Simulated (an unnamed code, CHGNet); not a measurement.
For SiS2 (I-42d, No. 122, 6 atoms in the cell; start mp-7583; a measured phase of this formula has another space group), the machine-learned potential CHGNet 0.3.0 (trained on PBE and PBE+U data) gives:

| Quantity | Result |
|---|---|
| lattice parameter a | 5.622 Å |
| c axis length | 8.851 Å |

### Question
What does r²SCAN+rVV10 in the unnamed code (plane waves, PAW) give for the same quantities?

### Answer

- lattice constant a: 5.463 Å (falls by 2.8 %)
- lattice parameter c: 8.721 Å (shrinks by 1.5 %)

Changes are worked out from the printed values.

Unless a cell is named, each level is at its own relaxed cell (CHGNet 0.3.0 23.31, r²SCAN+rVV10 21.69 Å³/atom).

Caveats: the relaxation could not lower the start's symmetry, so the cell can be a saddle point above a distorted one (CHGNet 0.3.0, r²SCAN+rVV10). The unnamed code's density-functional and Hartree–Fock values are scalar-relativistic unless marked +SOC, with PAW data made under PBE.

A start named mp-… is a Materials Project structure, which need not be a measured phase.

The unnamed code is an electronic-structure program.
